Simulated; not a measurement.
Partial pair distribution functions of a relaxed model of amorphous Nb20O40, broadened by 0.06 Å; density 4.19 g/cm³. Computed with PBE, scalar-relativistic without spin-orbit coupling (plane waves to 420 eV, PAW). The usual formal charges leave 20 electrons over, so the level spacing at the Fermi energy parts defect or band states and needn't be the band gap.

A CHGNet melt-quench gave the starting glass, which DFT then relaxed. O atoms were pushed apart under 1.9 Å during the dynamics, to hinder bonds among them. The hot cell started wider than the set density and was brought back towards it in steps. It is the lowest in DFT energy of 2 quenches. It is a model cell: composition and starting density were chosen by hand, and all elements were melted together. No dispersion term was used. Its density started from a set value of 4.19 and ended at 4.19 g/cm³. The quench (nominally 170 K/ps over its main leg) was far faster than any real one, so the model tends to hold more defects than a real film. A cell of this size samples the disorder only roughly. The volume was held where the preparation left it, at a PBE pressure of -2.1 GPa (tension). Stress components on the final sampling reach 2.8 GPa. On a 2×2×2 Γ-centred mesh force components of up to 0.29 eV/Å stay, since the relaxation ran on the zone centre alone.

| r (Å) | g Nb-O | g Nb-Nb | g O-O |
|---|---|---|---|
| 1.60 | 0.01 | 0.00 | 0.00 |
| 1.70 | 0.35 | 0.00 | 0.00 |
| 1.80 | 2.64 | 0.00 | 0.00 |
| 1.90 | 5.43 | 0.00 | 0.00 |
| 2.00 | 6.73 | 0.00 | 0.00 |
| 2.10 | 4.70 | 0.00 | 0.00 |
| 2.20 | 2.51 | 0.00 | 0.00 |
| 2.30 | 0.75 | 0.00 | 0.01 |
| 2.40 | 0.33 | 0.00 | 0.26 |
| 2.50 | 0.38 | 0.06 | 0.93 |
| 2.60 | 0.05 | 0.74 | 1.07 |
| 2.70 | 0.05 | 1.12 | 1.48 |
| 2.80 | 0.07 | 1.20 | 2.35 |
| 2.90 | 0.01 | 1.49 | 2.41 |
| 3.00 | 0.01 | 2.05 | 1.98 |
| 3.10 | 0.12 | 1.87 | 2.03 |
| 3.20 | 0.24 | 0.96 | 1.67 |
| 3.30 | 0.23 | 0.76 | 1.25 |
| 3.40 | 0.57 | 0.92 | 1.15 |
| 3.50 | 0.95 | 0.56 | 0.89 |
| 3.60 | 0.94 | 1.28 | 0.99 |
| 3.70 | 0.88 | 1.84 | 1.24 |
| 3.80 | 0.89 | 1.58 | 0.78 |
| 3.90 | 0.80 | 1.97 | 0.70 |
| 4.00 | 0.83 | 1.43 | 0.71 |
| 4.10 | 1.00 | 0.62 | 0.62 |
| 4.20 | 1.38 | 0.45 | 0.62 |
| 4.30 | 1.54 | 0.08 | 0.58 |
| 4.40 | 1.74 | 0.37 | 0.69 |
| 4.50 | 1.46 | 0.62 | 0.86 |
| 4.60 | 1.32 | 0.61 | 0.73 |
| 4.70 | 1.35 | 0.74 | 0.70 |
| 4.80 | 1.38 | 0.70 | 0.71 |
| 4.90 | 1.26 | 0.60 | 0.82 |
| 5.00 | 1.07 | 0.94 | 1.15 |

Within 2.62 Å each Nb has 4.95 O neighbours on average.
